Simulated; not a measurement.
## What Sr interstitial (started 1.82 Å from the nearest host atom), symmetric start does to SrO

Take a 16-atom supercell of SrO in the rock salt structure (space group Fm-3m, No. 225; a = 5.1599 Å) at its relaxed geometry as the base.

Perturbation: a neutral Sr interstitial (started 1.82 Å from the nearest host atom), symmetric start, atoms relaxed at fixed cell.

The values are results of r2SCAN, PAW, 500 eV (spin-orbit coupling left out), not measurements. Γ-centred 4×4×4 mesh, Fermi–Dirac width 0.01 eV.

The largest displacement of a host atom from its site in the perfect cell is 0.58 Å and the final site of the added atom has 6 O at 2.18–3.01 Å: two close ones and four far ones. Two host Sr also lie nearer to it than the four far O, so this is a cramped site and not an ordinary oxygen octahedron.

Final structure:

```
CELL_PARAMETERS angstrom
      0.00000     5.15993     5.15993
      5.15993     0.00000     5.15993
      5.15993     5.15993     0.00000
ATOMIC_POSITIONS crystal
  O  0.00000 0.00000 0.95144
  O  0.00000 0.00000 0.54856
  O  0.00065 0.47564 0.01186
  O  0.99935 0.52436 0.48814
  O  0.47564 0.00065 0.01186
  O  0.52436 0.99935 0.48814
  O  0.50000 0.50000 0.97824
  O  0.50000 0.50000 0.52176
  Sr 0.25154 0.25154 0.25868
  Sr 0.25154 0.25154 0.73823
  Sr 0.32994 0.67006 0.25000
  Sr 0.25584 0.74416 0.75000
  Sr 0.67006 0.32994 0.25000
  Sr 0.74416 0.25584 0.75000
  Sr 0.74846 0.74846 0.24132
  Sr 0.74846 0.74846 0.76177
  Sr 0.00000 0.00000 0.25000
```

Cost of the whole job for the changed cell (relaxation, final SCF and bands): around 24 core-minutes (rough).

The cell is small, so the values are those of an ordered compound at a high defect concentration; dilute-limit values will differ. The defect started at the centre of a square of two O and two Sr, not at the roomier cube centre, and kept its symmetry, so it may sit on a saddle. Seeded moments were not kept for Sr interstitial (started 1.82 Å from the nearest host atom). The defect cell is spin-polarised and ends with 0.0 μB.
